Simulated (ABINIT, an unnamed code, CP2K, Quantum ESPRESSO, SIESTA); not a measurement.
## Code comparison for AlN (F-43m, 2 atoms in the cell)

Relaxation of cell and atoms.

```yaml
crystal:
  lattice:
    - [0.00000, 2.17460, 2.17460]
    - [2.17460, 0.00000, 2.17460]
    - [2.17460, 2.17460, 0.00000]
  atoms:
    - { symbol: Al, position: [0.00000, 0.00000, 0.00000] }
    - { symbol: N, position: [0.75000, 0.75000, 0.75000] }
```

Shared settings, as the unnamed code writes them: kpoints.mp_grid.grid = 9 9 9; scf.occupations.method = fixed. Potentials and cutoffs stand in the table.

| code | model | final volume (Å³/atom) | gap on the mesh (eV) | cutoff |
|---|---|---|---|---|
| unnamed code | PBE, default PAW files | 10.67 | 3.492 | 420 eV |
| SIESTA | GGA PBE, numerical atomic orbitals DZP, PseudoDojo PBE standard norm-conserving potentials (rewritten from UPF to PSML) | 10.76 | 3.470 | grid 350 Ry |
| ABINIT | PBE, norm-conserving pseudopotentials (PseudoDojo nc-sr-05 PBE standard) | 10.65 | 3.492 | 1143 eV |
| CP2K | PBE, GPW, DZVP-MOLOPT-SR-GTH basis, GTH-PBE potentials (GTH_POTENTIALS) | 10.65 | 3.493 | grid 400 Ry |
| Quantum ESPRESSO | PBE, SSSP 1.1.2 efficiency (PBE) pseudopotentials | 10.68 | 3.484 | 45 Ry |

Gaps are read on the mesh. Zincblende AlN has an indirect gap from Γ to X, and the 9 × 9 × 9 mesh holds Γ but not X, so all these gaps lie above the full PBE gap.

The spread over the programs that give each value: final volume within 0.11 Å³/atom; gap on the mesh within 0.023 eV.

SIESTA and CP2K use small atom-centred bases, whose incompleteness enters pressures, forces and empty levels differently from a plane-wave cutoff. The programs treat the finite-basis stress differently while the cell relaxes: the unnamed code adds an estimate of it, ABINIT smooths its cutoff (ecutsm).

The starting cell comes from a database of computed structures (which also holds hypothetical and non-ambient phases and stackings), without a prior relaxation at this level. Its lattice was rescaled by a random factor within 2.5 % of one.

Left out of this page: GPAW (not drawn, or without a comparable value).

Keys are those of the unnamed code.
